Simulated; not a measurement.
Si, element substitutions

The parent structure is Si in the diamond structure (space group Fd-3m, No. 227).

```
CELL_PARAMETERS angstrom
      0.00000     2.72203     2.72203
      2.72203     0.00000     2.72203
      2.72203     2.72203     0.00000
ATOMIC_POSITIONS crystal
  Si 0.50000 0.50000 0.50000
  Si 0.75000 0.75000 0.75000
```

Each row replaces one element on all its sites; cell and atoms are relaxed.

The values are results of an electronic-structure code, r2SCAN, PAW, cutoff 500 eV, without spin-orbit coupling, earlier PAW set, not measurements.

```
variant     density  band gap
-------  ----------  --------
base     2.31 g/cm³   0.78 eV
Si → Pb  8.19 g/cm³      zero
Si → Fe  4.65 g/cm³      zero
Si → C   3.54 g/cm³   4.36 eV
```

The magnetic state is the one reached from the starting moments; the real material's order can differ, and small cells can't hold many antiferromagnetic ones. Whether these cells are dynamically stable was not tested. As relaxed here, Fe is a hypothetical phase, not in the database extracts checked. For Pb in this form, whether it has been made was not checked. This is not the structure that Pb has at room temperature and ambient pressure.
